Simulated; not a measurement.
Start of a relaxation of fcc La (0 0 1) on monoclinic HfO2 (1 0 0) (film strained to the substrate, started from cuts of the bulks and a machine-learned relaxation; slabs O20Hf8 and La8, which can lie off the formulas), prepared with a machine-learned potential:

```yaml
crystal:
  lattice:
    - [5.35245, 0.00000, -0.18108]
    - [0.00000, 5.21201, -0.10543]
    - [-1.66795, -1.76801, 22.13231]
  atoms:
    - { symbol: O, position: [0.40577, 0.78543, 0.06740] }
    - { symbol: O, position: [0.74653, 0.09292, 0.03282] }
    - { symbol: O, position: [0.24521, 0.31809, 0.03260] }
    - { symbol: O, position: [0.90558, 0.65539, 0.06737] }
    - { symbol: Hf, position: [0.23019, 0.52889, 0.11534] }
    - { symbol: Hf, position: [0.79187, 0.49557, 0.21913] }
    - { symbol: Hf, position: [0.29207, 0.07444, 0.21915] }
    - { symbol: Hf, position: [0.73036, 0.95288, 0.11545] }
    - { symbol: O, position: [0.32365, 0.90024, 0.29873] }
    - { symbol: O, position: [0.64009, 0.22324, 0.26554] }
    - { symbol: O, position: [0.14007, 0.38609, 0.26555] }
    - { symbol: O, position: [0.82356, 0.73717, 0.29870] }
    - { symbol: O, position: [0.49615, 0.25923, 0.15426] }
    - { symbol: O, position: [0.52309, 0.75557, 0.18007] }
    - { symbol: O, position: [0.02317, 0.78138, 0.18003] }
    - { symbol: O, position: [0.99612, 0.25592, 0.15430] }
    - { symbol: Hf, position: [0.17180, 0.62790, 0.34523] }
    - { symbol: Hf, position: [0.73388, 0.59446, 0.44894] }
    - { symbol: Hf, position: [0.23378, 0.17058, 0.44887] }
    - { symbol: Hf, position: [0.67179, 0.04902, 0.34526] }
    - { symbol: O, position: [0.21784, 0.03065, 0.53158] }
    - { symbol: O, position: [0.55878, 0.33763, 0.49694] }
    - { symbol: O, position: [0.05897, 0.46852, 0.49691] }
    - { symbol: O, position: [0.71875, 0.80511, 0.53179] }
    - { symbol: O, position: [0.44061, 0.36783, 0.38427] }
    - { symbol: O, position: [0.46799, 0.86424, 0.41009] }
    - { symbol: O, position: [0.96789, 0.86758, 0.41003] }
    - { symbol: O, position: [0.94053, 0.34211, 0.38427] }
    - { symbol: La, position: [0.44045, 0.27199, 0.72102] }
    - { symbol: La, position: [0.94000, 0.77449, 0.72043] }
    - { symbol: La, position: [0.85831, 0.19624, 0.57359] }
    - { symbol: La, position: [0.35830, 0.67804, 0.57360] }
    - { symbol: La, position: [0.60558, 0.44506, 0.99078] }
    - { symbol: La, position: [0.10556, 0.92651, 0.99077] }
    - { symbol: La, position: [0.01699, 0.34160, 0.84355] }
    - { symbol: La, position: [0.51658, 0.84397, 0.84295] }
```

The numbers are results of PBE (plane waves to 420 eV, PAW), not measurements. Scalar-relativistic, without spin–orbit coupling; the runs are not spin-polarised. Its k-point mesh 6×6×1, Fermi–Dirac width 0.05 eV.

Held fixed: cell quantities a, b, gamma; free forces relaxed under 0.04 eV/Å.

What does it relax into, and how much energy is released?

The energy falls by 0.422 eV, and the end has space group P-1.

```yaml
crystal:
  lattice:
    - [5.35173, -0.00049, -0.20143]
    - [-0.00139, 5.21108, -0.14428]
    - [-1.75142, -1.93208, 22.14096]
  atoms:
    - { symbol: O, position: [0.41019, 0.75835, 0.06284] }
    - { symbol: O, position: [0.75632, 0.09686, 0.03451] }
    - { symbol: O, position: [0.25616, 0.28427, 0.03445] }
    - { symbol: O, position: [0.91016, 0.65033, 0.06281] }
    - { symbol: Hf, position: [0.22986, 0.51723, 0.11393] }
    - { symbol: Hf, position: [0.78853, 0.48912, 0.21839] }
    - { symbol: Hf, position: [0.28859, 0.07116, 0.21837] }
    - { symbol: Hf, position: [0.72985, 0.94132, 0.11395] }
    - { symbol: O, position: [0.32649, 0.89698, 0.29760] }
    - { symbol: O, position: [0.63676, 0.22559, 0.26669] }
    - { symbol: O, position: [0.13678, 0.38191, 0.26670] }
    - { symbol: O, position: [0.82647, 0.74068, 0.29760] }
    - { symbol: O, position: [0.49347, 0.25031, 0.15446] }
    - { symbol: O, position: [0.52080, 0.74887, 0.17805] }
    - { symbol: O, position: [0.02080, 0.77227, 0.17806] }
    - { symbol: O, position: [0.99347, 0.24780, 0.15446] }
    - { symbol: Hf, position: [0.17473, 0.63347, 0.34591] }
    - { symbol: Hf, position: [0.73340, 0.60536, 0.45037] }
    - { symbol: Hf, position: [0.23339, 0.18127, 0.45036] }
    - { symbol: Hf, position: [0.67467, 0.05142, 0.34593] }
    - { symbol: O, position: [0.20690, 0.02568, 0.52978] }
    - { symbol: O, position: [0.55304, 0.36425, 0.50146] }
    - { symbol: O, position: [0.05307, 0.47225, 0.50150] }
    - { symbol: O, position: [0.70708, 0.83835, 0.52984] }
    - { symbol: O, position: [0.44246, 0.37373, 0.38625] }
    - { symbol: O, position: [0.46977, 0.87228, 0.40982] }
    - { symbol: O, position: [0.96977, 0.87478, 0.40983] }
    - { symbol: O, position: [0.94246, 0.35032, 0.38624] }
    - { symbol: La, position: [0.45325, 0.28332, 0.72845] }
    - { symbol: La, position: [0.95329, 0.78367, 0.72842] }
    - { symbol: La, position: [0.87790, 0.21219, 0.57488] }
    - { symbol: La, position: [0.37796, 0.69627, 0.57488] }
    - { symbol: La, position: [0.58526, 0.42630, 0.98943] }
    - { symbol: La, position: [0.08535, 0.91039, 0.98943] }
    - { symbol: La, position: [0.00967, 0.33867, 0.83585] }
    - { symbol: La, position: [0.50970, 0.83899, 0.83583] }
```
